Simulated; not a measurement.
Start from Pt in the fcc (Cu type) structure (space group Fm-3m, No. 225; relaxed with 0.1 eV smearing).

```
Pt
1.0
    0.00000     1.97076     1.97076
    1.97076     0.00000     1.97076
    1.97076     1.97076     0.00000
Pt
1
Cartesian
  0.00000   0.00000   0.00000
```

Cartesian axes are those of the cell as printed.

The values are results of plane-wave PAW DFT at the r2SCAN level (unnamed code 500 eV), no spin-orbit coupling, earlier PAW set, not measurements.

Before the change:

| Property | Value |
|---|---|
| Shortest interatomic distance | 278.7 pm |

Perturbation: compressive biaxial strain of 4.01 % in the plane normal to [001], as in epitaxy on a mismatched substrate; the out-of-plane cell vector and the atoms relax.

The shortest interatomic distance after the change lies in the strained plane, so the imposed strain alone sets its fall of 11.2 pm (278.7 pm → 267.5 pm). The out-of-plane response has to be calculated.

What does the calculation give for the ratio −ε⊥/ε∥ after the change?

The ratio −ε⊥/ε∥ amounts to 1.44.

Whether these cells are dynamically stable was not tested. The final runs are not spin-polarised.
